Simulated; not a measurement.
Consider ZnS in the wurtzite structure (space group P6_3mc, No. 186).

```yaml
crystal:
  lattice:
    - [3.84511, 0.00000, 0.00000]
    - [-1.92255, 3.32996, 0.00000]
    - [0.00000, 0.00000, 6.30566]
  atoms:
    - { symbol: Zn, position: [0.66667, 0.33333, 0.99985] }
    - { symbol: Zn, position: [0.33333, 0.66667, 0.49985] }
    - { symbol: S, position: [0.66667, 0.33333, 0.62535] }
    - { symbol: S, position: [0.33333, 0.66667, 0.12535] }
```

Cartesian axes are those of the cell as printed.

Level of theory: PBE, PAW, 420 eV (scalar-relativistic without spin-orbit coupling).

For the base:

| Property | Result |
|---|---|
| Electron mass | 0.16 mₑ along c, 0.18 mₑ across (at Γ) |
| Band gap | 2.08 eV |
| Valence-band top at Γ | 0.00, 0.00, -0.07 eV |
| Pressure | 0.0 kbar |

It is then changed as follows: the cell is stretched by 2.68 % along x with no lateral relaxation; the atoms relax in the strained cell.

**Question.** Estimate the effect on the electron mass.

**Answer.** The electron mass becomes 0.16 mₑ along z, 0.17 mₑ across (at Γ) (base: 0.16 mₑ along c, 0.18 mₑ across (at Γ)).

**Question.** How does this affect the energy relative to the base?

**Answer.** The energy increases by 5.0 meV/atom.

**Question.** How does this affect the band gap?

**Answer.** The band gap decreases by 0.14 eV, from 2.08 eV to 1.94 eV.

**Question.** Estimate the effect on the valence-band top at Γ.

**Answer.** The valence-band top at Γ (three highest levels, from the VBM) becomes 0.00, -0.06, -0.10 eV (base: 0.00, 0.00, -0.07 eV).

**Question.** Predict the new pressure.

**Answer.** The pressure (mean of the normal stresses, compression positive) goes from zero to -17.2 kbar.

Masses are band curvatures over ±0.01 Å⁻¹ around the edge. Stability against distortions was not tested.
